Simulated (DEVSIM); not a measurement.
System: Al/ZrO2/n-Ge capacitor, at 400 K.

| layer (left to right) | material | thickness (nm) | Nd (cm⁻³) |
|---|---|---|---|
| 1 | ZrO2 | 30.0 | - |
| 2 | Ge | 16000 | 1.4e15 |

Metal gate on the left, work function 4.1 eV. Fixed charge at the semiconductor interface 9.5e11 cm⁻² (in units of +e); no interface traps.

This is a model device: material constants are rounded textbook-type values typed into the input, and sizes, dopings and lifetimes were drawn at random. Values at 300 K; Nc and Nv go as T^1.5, mobilities as T to minus their exponent, the gap by Varshni's rule with the affinity fixed.

| parameter | ZrO2 | Ge |
|---|---|---|
| gap (eV) | 5.7 | 0.664 |
| affinity (eV) | 2.6 | 4 |
| permittivity | 25 | 16 |
| Nc (cm⁻³) | - | 1.04e19 |
| Nv (cm⁻³) | - | 6e18 |
| Varshni α (eV/K) | - | 0.000477 |
| Varshni β (K) | - | 235 |

DEVSIM, 1D Poisson equation in equilibrium, Boltzmann statistics, complete ionisation; no quantum confinement or tunnelling. Metal contacts follow the ideal Schottky-Mott rule: no Fermi-level pinning, no interface dipoles.

The ZrO2 thickness was swept, all else fixed.

```csv
ZrO2 thickness (μm),capacitance of the dielectric stack (μF/cm²),threshold voltage (band bending 2φF) (V),minimum of the low-frequency capacitance (μF/cm²),flat-band voltage (V)
0.012,1.84,-0.32,0.130,-0.29
0.017,1.30,-0.36,0.125,-0.32
0.021,1.05,(withheld),0.127,-0.35
0.025,0.885,-0.41,0.119,-0.38
0.03,0.738,-0.45,0.117,-0.41
0.036,0.615,-0.49,0.115,-0.45
```

Problem. What belongs in the gaps?

Solution. 
- 0.021, threshold voltage (band bending 2φF) (V): -0.39
